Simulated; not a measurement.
Reference: C (P6_3/mmc), r2SCAN, rigid bands (plane waves, PAW, scalar-relativistic); axes and stresses refer to this cell.

```yaml
crystal:
  lattice:
    - [2.49882, 0.00000, 0.00000]
    - [-1.24941, 2.16404, 0.00000]
    - [0.00000, 0.00000, 4.16086]
  atoms:
    - { symbol: C, position: [0.33333, 0.66667, 0.00030] }
    - { symbol: C, position: [0.66667, 0.33333, 0.50030] }
    - { symbol: C, position: [0.33333, 0.66667, 0.37470] }
    - { symbol: C, position: [0.66667, 0.33333, 0.87470] }
```

* **Seebeck coefficient, p-type 1e19 cm⁻³**: 269 μV/K
* **electron mass along x**: 0.46 mₑ
* **electron mass along z**: 0.27 mₑ

```tsv
Change	Seebeck coefficient, p-type 1e19 cm⁻³	electron mass along x	electron mass along z
biaxial stress in the c plane of -44 GPa (compression positive)	267 μV/K	0.49 mₑ	0.27 mₑ
biaxial stress in the c plane of 11 GPa (compression positive)	___	0.45 mₑ	0.27 mₑ
biaxial stress in the c plane of 22 GPa (compression positive)	268 μV/K	___	0.27 mₑ
biaxial stress in the c plane of 33 GPa (compression positive)	268 μV/K	0.44 mₑ	___
uniaxial stress along c of -22 GPa (compression positive)	271 μV/K	0.46 mₑ	0.28 mₑ
uniaxial stress along c of 22 GPa (compression positive)	___	0.47 mₑ	0.26 mₑ
```

Task: Some entries are withheld; supply them.

Result: 
- biaxial stress in the c plane of 11 GPa (compression positive), Seebeck coefficient, p-type 1e19 cm⁻³: 269 μV/K
- biaxial stress in the c plane of 22 GPa (compression positive), electron mass along x: 0.45 mₑ
- biaxial stress in the c plane of 33 GPa (compression positive), electron mass along z: 0.27 mₑ
- uniaxial stress along c of 22 GPa (compression positive), Seebeck coefficient, p-type 1e19 cm⁻³: 266 μV/K

Masses are for dilute carriers at 300 K, harmonic means over directions unless an axis is named. Seebeck coefficients are for the stated density at 300 K, with one relaxation time for all states and whether or not that doping can be reached. Spin-orbit coupling is left out unless a row names it. Stresses and pressures are the targets of the relaxation.  The structure type is held under load, also where the real crystal would transform.
